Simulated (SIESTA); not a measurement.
A user runs SIESTA on CsCoCl₃ (P6_3/mmc, 10 atoms in the cell) and asks whether the run is sound. The aim is a self-consistent single point with DFT, GGA PBEsol, numerical atomic orbitals TZP, PseudoDojo PBEsol standard norm-conserving potentials (rewritten from UPF to PSML).

Cell that was meant: a = 7.2019 Å, b = 7.2019 Å, c = 6.0315 Å, α = 90.00°, β = 90.00°, γ = 120.00°.

Part of the input:

```
XC.authors                   PBEsol
PAO.BasisSize                TZP
PAO.EnergyShift              0.01 Ry
MeshCutoff                   350 eV
%block kgrid.MonkhorstPack
    3   0   0  0.0
    0   3   0  0.0
```

Log, with long lists cut:

```
reinit: Reading from file input.fdf

reinit: System Name: CsCoCl3
reinit: System Label: siesta

NOTE on units for spin output:
   [... lines left out ...]
        0.000000    0.000000    6.031500

outcell: Cell vector modules (Ang)   :    7.201900    7.201900    6.031500
outcell: Cell angles (23,13,12) (deg):     90.0000     90.0000    120.0000
outcell: Cell volume (Ang**3)        :    270.9256
new_DM -- step:     1
Initializing Density Matrix...

Attempting to read DM from file... Failed...
DM filled with atomic data (user-defined):

InitMesh: MESH = 20 x 20 x 20 = 8000
InitMesh: Mesh cutoff (required, used) =    25.725    28.419 Ry

stepf: Fermi-Dirac step function
        iscf     Eharris(eV)        E_KS(eV)     FreeEng(eV)     dDmax    Ef(eV) dHmax(eV)
   scf:    1   -12892.932099   -12625.092081   -12625.180009  5.270736  0.849733 13.156147
     spin moment: {S} , |S| = {        0.0        0.0    0.10960 }     0.10960
   scf:    2   -12630.300146   -12627.843928   -12627.933351  0.225213  0.834056 10.104357
     spin moment: {S} , |S| = {        0.0        0.0    0.14647 }     0.14647
   scf:    3   -12632.042482   -12631.032750   -12631.139681  0.906796  0.603051  2.426197
   [... lines left out ...]
     spin moment: {S} , |S| = {        0.0        0.0    0.00006 }     0.00006
   scf:   19   -12631.531126   -12631.531126   -12631.648552  0.000012  0.376051  0.000048
     spin moment: {S} , |S| = {        0.0        0.0    0.00006 }     0.00006
   scf:   20   -12631.531127   -12631.531126   -12631.648552  0.000050  0.376056  0.000010
     spin moment: {S} , |S| = {        0.0        0.0    0.00002 }     0.00002
   scf:   21   -12631.531126   -12631.531126   -12631.648552  0.000006  0.376055  0.000006
     spin moment: {S} , |S| = {        0.0        0.0    0.00002 }     0.00002
SCF Convergence by DM+H criterion
max |DM_out - DM_in|         :     0.0000063564
max |H_out - H_in|      (eV) :     0.0000058797
SCF cycle converged after 21 iterations

Using DM_out to compute the final energy and forces

siesta: E_KS(eV) =           -12631.5311

siesta: E_KS - E_eggbox =    -12631.5311

siesta: Atomic forces (eV/Ang):
     1   -0.014002    0.008083    0.000000
     2    0.014002   -0.008083   -0.000000
     3   -0.000000    0.000000    0.000001
     4   -0.000000    0.000000    0.000055
     5   -0.991272    0.572310   -0.000000
     6   -1.014486   -0.551629   -0.000000
     7    0.029518   -1.154386    0.000000
     8    0.991271   -0.572309   -0.000000
     9    1.014487    0.551629   -0.000000
    10   -0.029518    1.154386   -0.000000
   [... lines left out ...]
siesta: FreeEng =    -12631.648552
siesta: Cell volume =        270.925643 Ang**3
siesta:        5101.99492442       5071.98964602  kBar
   [... lines left out ...]
     4     1.110837   15.889163    0.000001  Co
     5    -0.165312    7.165312    0.000000  Cl
     6    -0.166090    7.166090    0.000000  Cl
     7    -0.166090    7.166090    0.000000  Cl
     8    -0.165313    7.165313    0.000000  Cl
     9    -0.166089    7.166089    0.000000  Cl
    10    -0.166090    7.166090    0.000000  Cl
 Total     0.000000                0.000015
```

Question: Is anything amiss in this input, and did it matter?

Answer: The run is not sound. The fault is an energy in the wrong unit. The mesh cutoff is written as 350 eV, which SIESTA converts to 25.725 Ry, far below the 350 Ry that was meant, so the real-space grid is much too coarse. To fix it, give the cutoff in Ry. The run converged in 21 iterations without an error; against the sound input the free energy goes down by 36.7 eV/atom, the pressure goes from -3.67 to 510.2 GPa, the largest force goes from 0.556 to 1.155 eV/Å and the size of the net moment goes from 0.60 to 0.00 μB/atom.

An input that runs soundly differs in these lines (not the only fix; some lines may just follow from the change or write a value another way):
```diff
-MeshCutoff                   350 eV
+MeshCutoff                   350 Ry
```

With that input, the run converged in 21 iterations: free energy E − TS -12264.7089 eV; Fermi level (on the code's own zero) -4.67 eV; pressure -3.67 GPa; largest force (vector length) 0.556 eV/Å; size of the cell's spin moment 6.00 μB (DFT, GGA PBEsol, numerical atomic orbitals TZP, PseudoDojo PBEsol standard norm-conserving potentials (rewritten from UPF to PSML)).

On the sound input: the starting cell comes from a database of published, mostly measured structures (it also holds non-ambient and calculated ones), without a prior relaxation at this level. The magnetic order is ferromagnetic, as reached from the typed start; others were not searched systematically. Values carry the incompleteness of an atom-centred basis. With a pressure of about -4 GPa the cell is away from its equilibrium volume at this level. Without a gap this mesh is coarse (it stands for a supercell whose shortest vector is 18 Å).
